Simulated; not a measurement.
Band structure of a (001) slab of Cd (cut from a parent of space group no. 194; 4 atoms in the cell).

```xyz
4
Lattice="2.9585 0.0000 0.0000 -1.4792 2.5621 0.0000 0.0000 0.0000 18.8289" Properties=species:S:1:pos:R:3 pbc="T T T"
Cd     0.0235     1.7618     4.9330
Cd     1.4783     0.7606     8.0282
Cd     0.0115     1.7144    10.8453
Cd     1.4452     0.8874    13.8512
```

Method of the run: PBE with spin-orbit coupling, PAW files (plane waves).

Settings: kpoints.mp_grid.grid = 13 13 1; hamiltonian.xc = pbe; hamiltonian.pseudopotentials = {kind: paw_fr}; magnetization.noncollinear = true; magnetization.spin_orbit = true; scf.occupations.method = cold; scf.occupations.width = 0.2 eV; kpoints.band_path.path = [[0.0, 0.0, 0.0], [0.5, 0.0, 0.0], [0.33333333, 0.33333333, 0.0], [0.0, 0.0, 0.0]]; kpoints.band_path.npoints = 10.

The starting cell comes from a database of computed structures (which also holds hypothetical and non-ambient phases and stackings), without a prior relaxation at this level. The slab is cut from that crystal, and its faces are unrelaxed. Its atoms were displaced at random.

Levels in eV from the Fermi level, bands 77 to 84:
| point | 77 | 78 | 79 | 80 | 81 | 82 | 83 | 84 |
|---|---|---|---|---|---|---|---|---|
| Γ | -6.40 | -6.40 | -4.67 | -4.67 | -2.23 | -2.23 | -0.01 | -0.01 |
| M | -1.22 | -1.22 | -1.03 | -1.03 | 0.30 | 0.30 | 0.56 | 0.56 |
| K | 0.93 | 0.93 | 1.25 | 1.28 | 1.37 | 1.39 | 1.68 | 1.68 |

Bands cross the Fermi level along this path, so the cell is metallic at this level.

The net moment of the cell came out as 0.00 μB.

Keys are those of the program.
